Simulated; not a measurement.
System: CsCl-type LiH (model structure). Method: PBE-D4 (PAW).

Run with plane-wave cutoff 500 eV, 12×12×12 k mesh, gaussian smearing 0.02 eV, scalar-relativistic PAW data made under PBE.

Cell (relaxed at this level):

```yaml
crystal:
  lattice:
    - [2.49190, 0.00000, 0.00000]
    - [0.00000, 2.49190, 0.00000]
    - [0.00000, 0.00000, 2.49190]
  atoms:
    - { symbol: Li, position: [0.00000, 0.00000, 0.00000] }
    - { symbol: H, position: [0.50000, 0.50000, 0.50000] }
```

Q: What does this level give for the band gap?

A: 
band gap: 0.70 eV (on the SCF k mesh)

Note: the relaxation could raise the start's symmetry but not lower it, so the cell can be a saddle point.

The result took around 25 core-seconds (rough).

A model structure was made by putting elements into a prototype or built by hand; it is no filed structure, need not be a known phase, and can be a saddle point held by its symmetry.
